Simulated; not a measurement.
We consider antifluorite K₂Te, described by r²SCAN0 (PAW).

Run with plane-wave cutoff 520 eV, 6×6×6 k mesh, Fermi–Dirac smearing 0.01 eV, scalar-relativistic PAW data made under PBE.

A third-order Birch–Murnaghan fit to the energies gives V0 = 45.343 Å³/atom, B0 = 14.6 GPa, B′ = 4.5.

| V (Å³/atom) | P (GPa) |
|---|---|
| 43.096 | 0.832 |
| 44.379 | 0.329 |
| 45.364 | -0.007 |
| 46.498 | ___ |
| 47.632 | ___ |

Estimate the withheld pressures from this fit; the answers are the runs' own values.


- 46.498, P (GPa): -0.348
- 47.632, P (GPa): -0.646

The formula P = (3/2) B0 (x^(7/3) − x^(5/3)) [1 + (3/4)(B′ − 4)(x^(2/3) − 1)] with x = V0/V meets the computed pressures within 0.01 GPa when these rounded values are put in.

Note: the relaxation could not lower the start's symmetry, so the cell can be a saddle point above a distorted one.

Spin–orbit coupling is not included.

Static lattice: no zero-point or thermal effects.

The program is a quantum-chemistry and plane-wave code.
